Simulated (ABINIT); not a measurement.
σxx against uniaxial strain in rock-salt MgSe (space group 225): C11 (ABINIT, PBEsol)

```xyz
2
Lattice="0.0000 2.7254 2.7254 2.6845 0.0000 2.7254 2.6845 2.7254 0.0000" Properties=species:S:1:pos:R:3 pbc="T T T"
Mg     0.0000     0.0000     0.0000
Se     2.6845     2.7254     2.7254
```

Method: PBEsol, norm-conserving pseudopotentials (PseudoDojo nc-sr-04 PBEsol standard) (plane waves; ABINIT 10.0.3). Settings: pseudos = [Mg.upf, Se.upf]; ecut = 112 Ry; ixc = -116133; occopt = 3; tsmear = 0.00036749 Ha; ngkpt = 12 12 12; nshiftk = 1; shiftk = 0 0 0; potentials = PseudoDojo nc-sr-04 PBEsol standard; nband = 18; kptopt = 1; nstep = 100; tolvrs = 1e-11. The cell above is the first row's. The rows stretch one cube axis (x) by the strain ε and hold the other two. Stress is positive in tension. In all rows fractional positions and the k mesh are held.

```csv
ε (%),σxx (GPa)
-1.5,-2.07
-1.0,-1.33
-0.5,-0.64
0.0,0.01
0.5,0.62
1.0,1.20
1.5,1.75
2.0,?
```

Fit σxx of the 7 rows that show it with a parabola. Least squares gives σxx = 0.010 + 1.2700·ε - 0.0752·ε². Residuals (row less fit): -0.006, 0.005, 0.004, 0.000, -0.006, -0.005, 0.004; standard error 0.006 (degrees of freedom: 4). The slope at ε = 0, 1.2700 GPa per cent, gives C11 ≈ 100 × 1.2700 = 127 GPa, for the static lattice.

Question: What does the fit predict for σxx at ε = 2.0, and how far is the calculated value from it?

Answer: σxx = 0.010 + 1.2700 × 2.0 - 0.0752 × 2.0² = 2.249 GPa. The calculation gives 2.26 GPa, 0.011 GPa above the prediction (0.3 % of the range of σxx in the table). The row lies outside the fitted rows, so this is an extrapolation. From the scatter of the fitted rows alone, a prediction at this place has a standard error of 0.011 GPa, so the miss is 1.0 times that.

Carrying the step between the two nearest rows on in a straight line would have given 2.30, off by 0.04; series whose last step already gives the withheld value aren't shown. The reference cell has the volume at which an earlier scan in this program and functional put its minimum by a fit. This is one of several polymorphs. The runs keep the symmetry of the cell, so they don't test it for distortions. The unstrained cell stands at a pressure of -0.01 GPa, and the constants belong to that pressure. By symmetry this strain leaves no force on the atoms; the largest in the rows is 0.000 eV/Å. Cutoffs and mesh are single choices, not tested for convergence of this quantity. Series with a scatter that would blur these digits, or in which a gap closes, are not shown. Strain series were run only where this level's volume lies within 10 % of a first guess from the measured size.
